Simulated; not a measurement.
Structures of equal composition on the (113) surface of diamond, each in a 2x1 cell: 1 pair of surface atoms bonded, one H, on a paired C at depth 0.0 Å; 1 pair of surface atoms bonded, one H, on a one-bond C at depth 0.3 Å. The slabs share one bottom face, and each structure is named by its start. These are constructed structures in small cells; real faces may alloy, dewet or reconstruct in larger ones, and not all known structures of the face are among them. Slabs of about 12 Å with all that they carry, Fermi-Dirac smearing of 0.025 eV. Bottom of the slabs: built like the top, H on every dangling bond, free. Relaxed from the named starts with such symmetry as they have, on meshes of like density; energies extrapolated to zero smearing; no spin-orbit coupling, no U. Spin-polarised runs, if any, are marked in brackets, and their order is one that fits the cell; the others ran without spin. Where a second, spin-polarised start was run, the lower counts.

Calculation: PBE (plane waves to 420 eV, PAW).

Question: Rank these by energy per 1x1 cell (lowest first), as PBE gives it.

Answer: 1 pair of surface atoms bonded, one H, on a paired C at depth 0.0 Å (0.000 eV [spin, 1.0 μB a 2x1 cell], gap 0.91 eV on the mesh), 1 pair of surface atoms bonded, one H, on a one-bond C at depth 0.3 Å (0.059 eV [spin, 1.0 μB a 2x1 cell], gap 0.56 eV on the mesh)
